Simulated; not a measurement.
Al2Cu: response to strain

The parent structure is Al2Cu (space group Fm-3m, No. 225; a = 5.727 Å; a cell from a computed database, its experimental status unchecked; relaxed with 0.1 eV smearing). Axes: x, y, z lie along the cube axes.

Strains are applied to the cell and any free atomic positions relax; under biaxial strain the out-of-plane vector relaxes too; under stress the whole cell relaxes.

Levels (PAW): PBEsol (420 eV, spin-orbit coupling left out); r2SCAN (500 eV, no spin-orbit coupling).

Pressures by level, all at the geometries relaxed with PBEsol:

```json
[
 {"case": "base", "PBEsol": "0.0 GPa", "r2SCAN": "0.4 GPa"},
 {"case": "biaxial strain −1.24 %, plane normal [001], relaxed out of plane", "PBEsol": "1.6 GPa", "r2SCAN": "2.1 GPa"},
 {"case": "biaxial strain −1.86 %, plane normal [111], relaxed out of plane", "PBEsol": "2.8 GPa", "r2SCAN": "3.4 GPa"},
 {"case": "biaxial strain +1.10 %, plane normal [111], relaxed out of plane", "PBEsol": "-1.5 GPa", "r2SCAN": "-1.2 GPa"},
 {"case": "uniaxial strain ε_zz = −0.68 %", "PBEsol": "0.7 GPa", "r2SCAN": "1.2 GPa"},
 {"case": "uniaxial stress, 8 GPa compression along x", "PBEsol": "2.7 GPa", "r2SCAN": "3.2 GPa"}
]
```

Single points use the geometry relaxed with PBEsol. Their cutoffs differ, which shifts pressures a little. Stability under load was not tested beyond the relaxation. The base started in I4/mmm and relaxed to Fm-3m at this level. All final runs are without spin polarisation.
